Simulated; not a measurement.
System: interstitial Cu in tetragonal SrTiO3 (charge state +1). Method: PBE, PAW (plane waves to 420 eV).

Settings: 160 host sites, the relaxed PBE lattice, one k-point at (0.250, 0.250, 0.250), smearing 0.01 eV, spin-restricted, no image-charge correction. Static, classical nuclei. The charge state is imposed; whether it is stable for some Fermi level was not computed. Sites that were not tried may lie lower.

Barriers: single points on a 2×2×2 k-point mesh shifted by half a step at the bands' geometries.

A. Cu moves alone to another site; the atom moves 1.14 Å along (-0.14, -0.14, 0.00) of the unit cell; the moving atom starts with neighbours 2 O at 1.90, O at 1.91 Å and ends with 2 O at 1.90, O at 1.91 Å; saddle order inconclusive, on a symmetry element.
B. several atoms move together, Cu the farthest; the atom moves 2.06 Å along (0.18, 0.18, 0.19) of the unit cell; the moving atom starts with neighbours 2 O at 1.90, O at 1.91 Å and ends with 2 O at 1.90, O at 1.94 Å; saddle order inconclusive.

A band can be held on a symmetry element, so unchecked saddle points there may be too high.

### Question
Order them by forward barrier (lowest first) at the level PBE, PAW.

### Answer
A (0.11 eV), B (1.04 eV)
